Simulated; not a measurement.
The slab is Si(111) 1x1 surface, 6 top atoms, 3 bilayers, bottom bilayer H-capped and fixed, every top atom capped by F; cell 11.5 x 6.6 Å; about 7 Å thick over the host's atoms, 18 atoms held. Calculation: PBE-D3(BJ) (plane waves to 420 eV, PAW). Sampling: 1x2x1 k points. The slab states were run without spin polarisation. Slab thickness, cell and mesh are as stated and are not converged limits. Energies are static: no zero-point or thermal part. Each state was relaxed from one prepared geometry.

One AlH3 a cell is brought to Si(111):F. Relaxed result near the molecule:

```
atom    x (Å)  y (Å)   z (Å)
------  -----  -----  ------
Si(1)   1.847  3.302   9.545
F(15)   1.577  3.197  11.142
Si(16)  3.829  6.737   9.543
Si(17)  5.821  3.300   9.420
Si(19)  3.827  4.446   9.048
F(30)   3.833  7.025  11.142
F(31)   6.040  3.189  11.121
F(46)   7.639  6.648  11.102
Al(a0)  4.765  3.987  12.438
H(a1)   4.235  2.725  13.232
H(a2)   3.850  4.385  11.099
H(a3)   5.621  5.202  12.986
```

What is the energy change on arrival against the free AlH3 and the slab before, and how much of it is dispersion?

-0.60 eV (negative: bound); the D3 term gives -0.30 eV of it. Bonds to the surface: F(31)-Al(a0) 2.00 Å. A bond of the molecule or of the site has already stretched, broken or formed on arrival.

Here AlH3 is the monomer.
